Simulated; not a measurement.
Start of a relaxation of Hf-slab on WS2 (a run towards one local minimum of the spacing) (WS2 trigonal-prismatic (1H); facing atoms over hollows or bridges; layers strained to one cell):

```
CELL_PARAMETERS angstrom
      3.15936     0.00000     0.00000
     -1.57968     2.73608     0.00000
      0.00000     0.00000    31.54000
ATOMIC_POSITIONS crystal
  S  0.66667 0.33333 0.28535
  W  0.33333 0.66667 0.33513
  S  0.66667 0.33333 0.38491
  Hf 0.00000 0.00000 0.47685
  Hf 0.33333 0.66667 0.55612
  Hf 0.00000 0.00000 0.63538
  Hf 0.33333 0.66667 0.71465
```

All values below come from PBE+D3(BJ) (plane waves to 420 eV, PAW). Scalar-relativistic, without spin–orbit coupling. Its k-point mesh 15×15×1, Fermi–Dirac width 0.05 eV. A dipole correction is on.

Held fixed: the whole cell; x and y of atoms 6, 7 are held; free forces relaxed under 0.012 eV/Å.

Q: What does it relax into, and how much energy is released?

A: The energy falls by 0.308 eV, and the end has space group P3m1, which the start had and the run cannot lower; the largest move of an atom within the cell is 0.539 Å (S3).

```
CELL_PARAMETERS angstrom
      3.15936     0.00000     0.00000
     -1.57968     2.73608     0.00000
      0.00000     0.00000    31.54000
ATOMIC_POSITIONS crystal
  S  0.66667 0.33333 0.29716
  W  0.33333 0.66667 0.34646
  S  0.66667 0.33333 0.40201
  Hf 0.00000 0.00000 0.46804
  Hf 0.33333 0.66667 0.54442
  Hf 0.00000 0.00000 0.62747
  Hf 0.33333 0.66667 0.70284
```
